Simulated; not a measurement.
Start from HgSe in the zinc blende structure (space group F-43m, No. 216).

```yaml
crystal:
  lattice:
    - [0.00000, 3.06666, 3.06666]
    - [3.06666, 0.00000, 3.06666]
    - [3.06666, 3.06666, 0.00000]
  atoms:
    - { symbol: Se, position: [0.25000, 0.25000, 0.25000] }
    - { symbol: Hg, position: [0.00000, 0.00000, 0.00000] }
```

Computed with an electronic-structure code, PBEsol, PAW, cutoff 420 eV, scalar-relativistic without spin-orbit coupling.

One change was made to it. Results:

The density shrinks by 1.96 g/cm³ (8.05 g/cm³ → 6.09 g/cm³); the band gap changes from zero to 0.47 eV.

Question: What was done to the base?
A) Hg → Pb
B) Hg → Rh
C) Se → O

Answer: A, Hg → Pb. For comparison, the band gap in the other runs: Se → O gives zero; Hg → Rh gives zero.

Spin-orbit coupling, missing from the scalar runs, can matter with Hg and Pb. No phonon test of stability was made. As relaxed here, PbSe, HgO and RhSe are hypothetical phases, not in the database extracts checked. The final runs are not spin-polarised. An odd electron count without spin: RhSe. A zero or small gap of HgSe and HgO can be the functional's error rather than a property of the material.
